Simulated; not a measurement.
Results of r²SCAN+rVV10 (PAW) for La₂O₃ (P-3m1, No. 164, 15 atoms in the cell, three times the 5-atom primitive cell; start mp-557691).

Settings: plane-wave cutoff 560 eV, 10×10×4 k mesh (along the axes of the cell as run), Fermi–Dirac smearing 0.01 eV, scalar-relativistic PAW data made under PBE.

Cell (relaxed at this level):

```xyz
15
Lattice="6.9603 -1.9642 -0.1665 6.9603 1.9642 -0.1665 -1.7604 0.0000 8.9498" Properties=species:S:1:pos:R:3 pbc="T T T"
La     2.7633     0.0000     7.5898
La     9.3968     0.0000     1.0271
La     7.9903     0.0000     4.4955
La     4.1699     0.0000     4.1214
La    -1.0571     0.0000     7.2156
La    13.2172     0.0000     1.4013
O      1.0425     0.0000     5.9726
O     11.1176     0.0000     2.6442
O      1.7332     0.0000     2.9277
O     10.4269     0.0000     5.6891
O      5.8908     0.0000     5.7384
O      6.2693     0.0000     2.8784
O      0.6637     0.0000     8.8326
O     11.4964     0.0000    -0.2158
O      6.9603     0.0000    -0.1665
```

Problem. Predict the band gap and Γ–Γ gap.

Solution. 
- band gap = 4.19 eV (on the SCF k mesh)
- Γ–Γ gap = 4.76 eV (at Γ of the 15-atom cell, onto which other k-points of the primitive cell fold)

Note: the relaxation could not lower the start's symmetry, so the cell can be a saddle point above a distorted one.

Spin–orbit coupling is not included.

Static lattice: no zero-point or thermal effects.

It cost very roughly 60 core-minutes of CPU time.

A start named mp-… is a Materials Project structure, which need not be a measured phase.

The program is a code for electronic structure.
